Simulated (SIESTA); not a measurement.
A relaxation of the atoms of wurtzite ZnS (P6_3mc, lowered to P3m1 by moving one atom at the start; 4 atoms in the cell) with SIESTA.

Method: SIESTA with GGA PBEsol, numerical atomic orbitals DZP, PseudoDojo PBEsol standard norm-conserving potentials (rewritten from UPF to PSML).

The change in words: one atom moved by 0.15 angstrom; MD.TypeOfRun: default → CG; MD.Steps: default → 40; MD.MaxForceTol: default → 0.02 eV/Ang. Reference geometry:
```
ZnS
1.0
    1.90045    -3.29168     0.00000
    1.90045     3.29168     0.00000
    0.00000     0.00000     6.22870
Zn S
2 2
Direct
  0.66667   0.33333   0.50000
  0.33333   0.66667   0.00000
  0.66667   0.33333   0.87500
  0.33333   0.66667   0.37500
```

Reference input (self-consistent single point, DFT, GGA PBEsol, numerical atomic orbitals DZP, PseudoDojo PBEsol standard norm-conserving potentials (rewritten from UPF to PSML)): XC.functional = GGA; XC.authors = PBEsol; potentials = PseudoDojo PBEsol standard; PAO.BasisSize = DZP; PAO.EnergyShift = 0.01 Ry; MeshCutoff = 300 Ry; kgrid.MonkhorstPack = 7 7 3; OccupationFunction = FD; ElectronicTemperature = 20 meV; MaxSCFIterations = 150; SCF.Mixer.Method = Pulay; SCF.Mixer.Weight = 0.25. This run's input differs from it in these lines:

```diff
@@ -18,6 +18,6 @@
 %block AtomicCoordinatesAndAtomicSpecies
-     0.666666670    0.333333330    0.500000000  1
-     0.333333330    0.666666670    0.000000000  1
-     0.666666670    0.333333330    0.875000000  2
-     0.333333330    0.666666670    0.375000000  2
+     0.666667000    0.333333000    0.524082000  1
+     0.333333000    0.666667000    0.000000000  1
+     0.666667000    0.333333000    0.875000000  2
+     0.333333000    0.666667000    0.375000000  2
 %endblock AtomicCoordinatesAndAtomicSpecies
@@ -43,2 +43,5 @@
 Diag.ParallelOverK           true
+MD.TypeOfRun                 CG
+MD.Steps                     40
+MD.MaxForceTol               0.02 eV/Ang
 WriteForces                  true
```

The program printed (abridged):

```
        iscf     Eharris(eV)        E_KS(eV)     FreeEng(eV)     dDmax    Ef(eV) dHmax(eV)
   scf:    1   -11852.370324   -11927.616734   -11927.617172  0.850436  0.156269 35.499214
   scf:    2   -11986.607575   -11966.252803   -11966.252803  0.541602 -2.122866  6.845391
   scf:    3   -11967.696709   -11967.107206   -11967.107206  0.114746 -1.515440  2.273237
   scf:    4   -11967.229164   -11967.187589   -11967.187589  0.046645 -1.980082  0.339635
   scf:    5   -11967.189273   -11967.189406   -11967.189406  0.035793 -2.227379  0.237595
   scf:    6   -11967.190227   -11967.189827   -11967.189827  0.001322 -2.217592  0.192116
   scf:    7   -11967.190929   -11967.190721   -11967.190721  0.008198 -2.173785  0.052537
   scf:    8   -11967.190748   -11967.190759   -11967.190759  0.001627 -2.193611  0.019961
   scf:    9   -11967.190772   -11967.190768   -11967.190768  0.000668 -2.189442  0.001896
   scf:   10   -11967.190768   -11967.190768   -11967.190768  0.000069 -2.189954  0.000217
SCF Convergence by DM+H criterion
max |DM_out - DM_in|         :     0.0000690336
max |H_out - H_in|      (eV) :     0.0002165279
SCF cycle converged after 10 iterations

Using DM_out to compute the final energy and forces

siesta: E_KS(eV) =           -11967.1908

siesta: E_KS - E_eggbox =    -11967.1908

siesta: Atomic forces (eV/Ang):
     1    0.000000    0.000337   -1.729256
     2    0.000000   -0.000607    0.312726
     3   -0.000000    0.000494    1.016202
     4   -0.000000   -0.000344    0.401331
   Tot    0.000000   -0.000121    0.001002
   Max    1.729256
   Res    0.597345    sqrt( Sum f_i^2 / 3N )
   Max    1.729256    constrained

Stress tensor Voigt[x,y,z,yz,xz,xy] (kbar):       38.40       37.46      -11.83        0.00        0.00       -0.00
(Free)E + p*V (eV/cell)   -11968.2289
   [... lines left out ...]
outcell: Cell volume (Ang**3)        :     77.9293
        iscf     Eharris(eV)        E_KS(eV)     FreeEng(eV)     dDmax    Ef(eV) dHmax(eV)
siesta: FreeEng =    -11967.310147
   [... lines left out ...]
siesta:     0.016648   -0.000000    0.000000
siesta:    -0.000000    0.016010   -0.000013
siesta:     0.000000   -0.000013    0.016438

siesta: Cell volume =         77.929329 Ang**3

siesta: Pressure (static):
siesta:                Solid            Molecule  Units
siesta:          -0.00017824         -0.00017528  Ry/Bohr**3
siesta:          -0.01636536         -0.01609310  eV/Ang**3
siesta:         -26.22019595        -25.78399043  kBar
```

The run converged. 

Summary of the result:
- Free energy E − TS: -11967.3101 eV
- Top of the valence band (on the code's own zero): -3.45 eV
- Gap on the k-point mesh: 2.58 eV
- Pressure: -2.62 GPa
- Largest force (vector length): 0.019 eV/Å
- Relaxation steps: 8

The starting cell has typed, rounded lattice constants, without a prior relaxation at this level. Its lattice was rescaled by up to half a per cent. For this run, on top of that: one atom moved by 0.15 angstrom. Values carry the incompleteness of an atom-centred basis.

Cost on one core of a shared machine: roughly 50 s.
